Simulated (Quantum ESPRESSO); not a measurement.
## Sensitivity of a calculation on AlV2C (P6_3/mmc, 8 atoms in the cell) to its settings

```cif
data_C2Al2V4
_chemical_formula_sum 'Al2 V4 C2'
_space_group_name_H-M_alt 'P63/mmc'
_space_group_IT_number 194
_space_group_name_Hall '-P 6c 2c'
_cell_length_a 2.88760
_cell_length_b 2.88760
_cell_length_c 13.10482
_cell_angle_alpha 90.000
_cell_angle_beta 90.000
_cell_angle_gamma 120.000
loop_
_atom_site_label
_atom_site_type_symbol
_atom_site_symmetry_multiplicity
_atom_site_Wyckoff_symbol
_atom_site_fract_x
_atom_site_fract_y
_atom_site_fract_z
_atom_site_occupancy
Al1 Al 2 c 0.33333 0.66667 0.25000 1
V1 V 4 f 0.66667 0.33333 0.08638 1
C1 C 2 a 0.00000 0.00000 0.00000 1
```

Base run A: PBE, SSSP 1.1.2 efficiency (PBE) pseudopotentials in Quantum ESPRESSO 7.5, self-consistent single point.

Its settings: ecutwfc = 50 Ry; ecutrho = 400 Ry; occupations = smearing; smearing = gaussian; degauss = 0.019992 Ry; K_POINTS = automatic 7 7 2 0 0 0; conv_thr = 1e-10 Ry; mixing_beta = 0.7.

The starting cell comes from a database of computed structures (which also holds hypothetical and non-ambient phases and stackings), without a prior relaxation at this level. Spin polarisation is off.

ΔF is the free energy per atom less that of run A. A dash stands where there is no value to compare (another energy zero, no result, no spin, no clean gap, or a mesh too coarse for one). Absolute energies have different zeros for different potentials, functionals, Hubbard and dispersion terms and are not compared across them.

```tsv
run	change	ΔF (meV/atom)	pressure (GPa)	largest force (eV/Å)	k-points
A	base	0.00	2.21	0.247	16
B	input_dft: default → wc [Wu-Cohen GGA]	–	-2.73	0.462	16
C	degauss: 0.019992 Ry → 0.02205 Ry; K_POINTS: automatic 7 7 2 0 0 0 → automatic 12 12 3 0 0 0	-6.2	2.08	0.222	38
D	degauss: 0.019992 Ry → 0.02205 Ry	-2.6	2.24	0.245	16
E	nosym: default → true	0.00	2.21	0.247	50
F	conv_thr: 1e-10 Ry → 0.00073 Ry	0.60	-5.03	0.233	16
G	K_POINTS: automatic 7 7 2 0 0 0 → automatic 11 11 2 1 1 1	-3.8	2.05	0.236	36
H	ecutrho: 400 Ry → 100 Ry	-33.3	4.29	0.184	16
I	occupations: smearing → tetrahedra_lin; smearing: gaussian → default; degauss: 0.019992 Ry → default	28.2	2.26	0.220	16
J	conv_thr: 1e-10 Ry → 1e-09 Ry	0.00	2.21	0.247	16
```

Run I against A: The tetrahedron run has no smearing and so no entropy term; its total energy lies 28.2 meV/atom above A's free energy, which includes that term, so the shift isn't purely one of k-point integration. The pressure stays near 2.26 GPa while the zz stress (positive for compression) goes from 1.35 to 1.68 GPa and the largest force goes from 0.247 to 0.220 eV/Å.

Run C against A: The free energy drops by 6.2 meV/atom, the pressure goes from 2.21 to 2.08 GPa and the largest force goes from 0.247 to 0.222 eV/Å.

Run D against A: The free energy falls by 2.6 meV/atom, the pressure hardly changes (2.21 to 2.24 GPa) and the largest force hardly changes (0.247 to 0.245 eV/Å).
